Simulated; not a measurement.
Evanescent states of TiPbO$_{3}$ (P4mm, 5 atoms a cell, 12.9 Å³ an atom) along the normal of (100)

Level of theory: r2SCAN (plane waves, PAW).

The gap is the functional's own. No spin-orbit coupling. Mid-gap values are those at the computed energy nearest the middle.

Energies count from the valence-band top; κ is the least over a 8×8 mesh across the current.

```json
[
 {"E (eV)": "0.06", "κ (1/Å)": "0.065", "where": "Γ"},
 {"E (eV)": "0.17", "κ (1/Å)": "0.110", "where": "Γ"},
 {"E (eV)": "0.28", "κ (1/Å)": "0.139", "where": "Γ"},
 {"E (eV)": "0.39", "κ (1/Å)": "0.161", "where": "Γ"},
 {"E (eV)": "0.49", "κ (1/Å)": "?", "where": "Γ"},
 {"E (eV)": "0.60", "κ (1/Å)": "?", "where": "Γ"},
 {"E (eV)": "0.71", "κ (1/Å)": "?", "where": "Γ"},
 {"E (eV)": "0.82", "κ (1/Å)": "?", "where": "Γ"},
 {"E (eV)": "0.94", "κ (1/Å)": "?", "where": "Γ"},
 {"E (eV)": "1.04", "κ (1/Å)": "?", "where": "Γ"},
 {"E (eV)": "1.16", "κ (1/Å)": "?", "where": "Γ"},
 {"E (eV)": "1.26", "κ (1/Å)": "?", "where": "Γ"},
 {"E (eV)": "1.38", "κ (1/Å)": "?", "where": "Γ"},
 {"E (eV)": "1.49", "κ (1/Å)": "?", "where": "Γ"},
 {"E (eV)": "1.59", "κ (1/Å)": "?", "where": "Γ"},
 {"E (eV)": "1.71", "κ (1/Å)": "0.217", "where": "Γ"},
 {"E (eV)": "1.81", "κ (1/Å)": "0.185", "where": "Γ"},
 {"E (eV)": "1.93", "κ (1/Å)": "0.141", "where": "Γ"},
 {"E (eV)": "2.04", "κ (1/Å)": "0.064", "where": "off Γ"}
]
```

**Question.** Complete the blanks.

**Answer.** 
- 0.49, κ (1/Å): 0.178
- 0.60, κ (1/Å): 0.192
- 0.71, κ (1/Å): 0.204
- 0.82, κ (1/Å): 0.214
- 0.94, κ (1/Å): 0.222
- 1.04, κ (1/Å): 0.229
- 1.16, κ (1/Å): 0.234
- 1.26, κ (1/Å): 0.238
- 1.38, κ (1/Å): 0.241
- 1.49, κ (1/Å): 0.243
- 1.59, κ (1/Å): 0.243
